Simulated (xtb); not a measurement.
xtb 6.7.1, GFN1-xTB: Co(fmdH)(k2OAc)(tmeda) (CC1[O][Co]23([NH]C=[NH]->2)(<-[O]=1)<-[N](C)(C)CC[N]->3(C)C), charge 0, multiplicity 4, 38 atoms. The geometry is a generated start, not checked to be a minimum at this level.

```
Quantity                  Result
-----------------  -------------
run flags                 --grad
method                  GFN1-xTB
--acc                1 (default)
--etemp (K)        300 (default)
basis functions              114
valence electrons             99
```

Charge 0 and multiplicity 4 are set for this test and not shown to be the ground state. GFN-xTB has no spin term: --uhf 3 sets the occupations alone.

One run each on 1 thread. Values of broydamp tried: 0.02, 0.05, 0.1, 0.2, 0.4 (default), 0.6, 0.8, 1.

Predict the course of the SCC iterations along this series.

Fewest SCC iterations: 0.4 (default) with 13. The count rises to 33 at 0.02. All converge to one solution.

```json
[
 {"broydamp": "0.02", "SCC iterations": "33", "end": "same solution"},
 {"broydamp": "0.05", "SCC iterations": "25", "end": "same solution"},
 {"broydamp": "0.1", "SCC iterations": "18", "end": "same solution"},
 {"broydamp": "0.2", "SCC iterations": "17", "end": "same solution"},
 {"broydamp": "0.4 (default)", "SCC iterations": "13", "end": "same solution"},
 {"broydamp": "0.6", "SCC iterations": "16", "end": "same solution"},
 {"broydamp": "0.8", "SCC iterations": "20", "end": "same solution"},
 {"broydamp": "1", "SCC iterations": "21", "end": "same solution"}
]
```
